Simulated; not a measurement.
A calculation on antifluorite Li₂Se returned lattice constant a 5.857 Å, formation enthalpy -1.316 eV/atom.

For reference: lattice constant a 6.002 Å (measured, temperature not stated, not corrected to a static lattice; as tabulated in Syrotyuk et al. (2015), arXiv:1510.06546); formation enthalpy -1.45 eV/atom (measured, 298 K, no zero-point or thermal correction; as tabulated in Zhang et al. (2018), doi:10.1038/s41524-018-0065-z).

Problem. Which level of theory produced these numbers?
A. PBE-D3(BJ)
B. r²SCAN
C. PBE0
D. rVV10

Solution. A, PBE-D3(BJ)

The others give: rVV10 6.011 Å, -1.295 eV/atom; r²SCAN 5.985 Å, -1.429 eV/atom; PBE0 5.970 Å, -1.405 eV/atom.

Unless a cell is named, each level is at its own relaxed cell (PBE-D3(BJ) 16.74, PBE0 17.73, r²SCAN 17.87, rVV10 18.10 Å³/atom).

The program's density-functional and Hartree–Fock values are scalar-relativistic unless marked +SOC, with PAW data made under PBE.
